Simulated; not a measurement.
Start from ZnS in the wurtzite structure (space group P6_3mc, No. 186; a = 3.845 Å, c = 6.306 Å). Axes: x lies along a and z along c of the hexagonal cell.

Level of theory: Kohn–Sham DFT with the PBE functional, run with PAW and 420 eV plane waves, no spin-orbit coupling, earlier PAW set.

Before the change:

The band gap is 2.07 eV, the valence-band top at Γ comes out as 0.00, 0.00, -0.07 eV and the pressure is 0.0 kbar.

Perturbation: uniaxial strain ε_xx = +4.01 %, all other strain components held at zero, atoms relaxed at fixed cell.

Q: How does this affect the band gap, valence-band top at Γ and pressure?

A: The band gap drops by 0.208 eV (2.07 eV → 1.87 eV); the valence-band top at Γ (three highest levels, from the VBM) goes from 0.00, 0.00, -0.07 eV to 0.00, -0.06, -0.13 eV; the pressure (mean of the normal stresses, compression positive) goes from zero to -24.8 kbar.

Stability against distortions was not tested.
